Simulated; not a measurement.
## Worked sum: energy of one form of TaTe over another

Consider the energy of one form of TaTe over another. The value is E(A) − E(B), in meV per atom.

A: TaTe (CsCl type, Pm-3m), 2 atoms in the cell; this is a structure built by hand that this text hasn't matched to a measured one; metallic (partly filled levels) with PBE.
```
TaTe
1.0
    3.42050     0.00000     0.00000
    0.00000     3.42050     0.00000
    0.00000     0.00000     3.42050
Ta Te
1 1
Direct
  0.00000   0.00000   0.00000
  0.50000   0.50000   0.50000
```

B: TaTe (Cmcm), 4 atoms in the cell; this is a structure built by hand that this text hasn't matched to a measured one; metallic (partly filled levels) with PBE.
```
CELL_PARAMETERS angstrom
      3.60689     0.00000     0.00000
      0.00000     0.00000    -4.76370
     -1.80345     5.09349     0.00000
ATOMIC_POSITIONS crystal
  Te 0.36284 0.25000 0.72567
  Ta 0.07774 0.25000 0.15548
  Te 0.63716 0.75000 0.27433
  Ta 0.92226 0.75000 0.84452
```

Method: PAW, neutral cells at 0 K with nuclei at rest, on structures from PBE. The program runs with its default PAW set. Other levels take these structures. The lattices are those relaxed with PBE, so at other levels the solids can be strained, which adds to the spread. A dispersion term (D3(BJ), or D4 for r2SCAN) was computed beside these levels and is taken off wherever the name lacks it. The runs are scalar-relativistic, without spin-orbit coupling. No phonons were computed, so the higher form may be unstable once its symmetry is let go.

Total energies of the cells in eV, at zero smearing width. They compare only within one column; the weights balance every element.

| cell | atoms | weight | r2SCAN | RPBE |
|---|---|---|---|---|
| A: TaTe (CsCl type) | 2 | +2 | -16938.69366 | -16933.11838 |
| B: TaTe (Cmcm) | 4 | −1 | -33877.96734 | -33866.66156 |

r2SCAN: 2 × (-16938.69366) − (-33877.96734) = 0.580 eV; dividing by 4 atoms gives 145 meV/atom.

RPBE: 2 × (-16933.11838) − (-33866.66156) = 0.425 eV; dividing by 4 atoms gives 106 meV/atom.

What follows from the r2SCAN value: Against the thermal energy at 300 K, k_BT = 25.9 meV, the difference of 145.0 meV per atom is 5.6 k_BT. To turn the order at 1000 K, where k_BT = 86.2 meV, the higher one would need 1.7 k_B per atom more entropy.
